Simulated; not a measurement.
Base system: HgS in the zinc blende structure (space group F-43m, No. 216; a = 5.992 Å).

Structures relaxed with PBE, PAW, 420 eV (no spin-orbit coupling).

Base:

Simulated powder pattern, Cu Kα1, λ = 1.54056 Å (kinematic, ideal powder, no thermal factors, no anomalous dispersion; the 14 strongest lines at most, above 2 %, up to 2θ = 90°):

```tsv
2θ (°)	I/Imax (%)	hkl
25.73	100	(111)
29.80	35	(200)
42.65	52	(220)
50.48	49	(311)
52.89	10	(222)
61.89	8.7	(400)
68.16	20	(331)
70.19	13	(420)
78.07	18	(422)
83.83	16	(333)
```

After one change:

Simulated powder pattern, Cu Kα1, λ = 1.54056 Å (kinematic, ideal powder, no thermal factors, no anomalous dispersion; the 14 strongest lines at most, above 2 %, up to 2θ = 90°):

```
2θ (°)  I/Imax (%)
------  ----------
26.13          100
30.26           35
43.33           52
51.30           49
53.76           10
62.94          8.6
69.35           20
71.42           13
79.50           18
85.41           16
```

Q: Which of these changes matches the shifts?
A) isotropic strain +1.00 %
B) isotropic strain −2.50 %
C) isotropic strain +3.00 %
D) isotropic strain −1.50 %

A: D, isotropic strain −1.50 %. Its volume per atom is 25.69 Å³ against 26.89 Å³, and its space group is F-43m (No. 216).

No phonon test of stability was made. All final runs are without spin polarisation.
